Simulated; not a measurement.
Starting structure for the (210) surface of zinc-blende InAs in its 1x1 cell (cut with top plane As, bottom plane As), relaxed from an ideal cut (the real face may reconstruct), outermost plane spacing 0.69 Å in the ideal cut (one of several cuts of this face), with 1 As a cell over the bulk's ratio.

```
CELL_PARAMETERS angstrom
      6.18568     0.00000     0.00000
     -3.09284     6.91581     0.00000
      0.00000     0.00000    27.50000
ATOMIC_POSITIONS crystal
  As 0.40000 0.30000 0.29881
  In 0.30000 0.60000 0.32396
  As 0.70000 0.90000 0.34911
  In 0.60000 0.20000 0.37426
  As 0.00000 0.50000 0.39941
  In 0.90000 0.80000 0.42455
  As 0.30000 0.10000 0.44970
  In 0.20000 0.40000 0.47485
  As 0.60000 0.70000 0.50000
  In 0.50000 0.00000 0.52515
  As 0.90000 0.30000 0.55030
  In 0.80000 0.60000 0.57545
  As 0.20000 0.90000 0.60059
  In 0.10000 0.20000 0.62574
  As 0.50000 0.50000 0.65089
  In 0.40000 0.80000 0.67604
  As 0.80000 0.10000 0.70119
```

Calculation: PBE (plane waves to 420 eV, PAW).

Model: 17-atom slab, As9In8, 11.1 Å thick at the start, 5x4x1 mesh, Fermi-Dirac 0.025 eV, dipole correction, all atoms relaxed; no symmetry held; spin-polarised from one start with parallel moments (other orders not tried), no spin-orbit, no U.

Question: Which atoms move most when this structure relaxes, how far, and what energy is gained?

Answer: the energy falls by 1.84 eV; 2 As–As bonds formed; 2 As–In bonds broke. The run ends with a moment of 0.0 μB a cell, a value that depends on the mesh. Moves over a fifth of the largest (Å, atoms counted from 1):

| atom | Δx | Δy | Δz |
|---|---|---|---|
| As1 | -0.76 | -1.03 | 0.21 |
| As17 | -0.77 | 1.03 | -0.20 |
| In16 | 0.45 | 0.51 | -0.33 |
| In2 | 0.45 | -0.51 | 0.33 |
| As3 | 0.45 | 0.31 | -0.17 |
| As15 | 0.45 | -0.32 | 0.17 |

Path of the relaxation:

```json
[
 {"step": "1", "E − E_final (eV)": "1.844"},
 {"step": "3", "E − E_final (eV)": "0.782"},
 {"step": "5", "E − E_final (eV)": "0.400"},
 {"step": "7", "E − E_final (eV)": "0.258"},
 {"step": "8", "E − E_final (eV)": "0.191"},
 {"step": "10", "E − E_final (eV)": "0.037"},
 {"step": "12", "E − E_final (eV)": "0.007"},
 {"step": "14", "E − E_final (eV)": "0.000"}
]
```
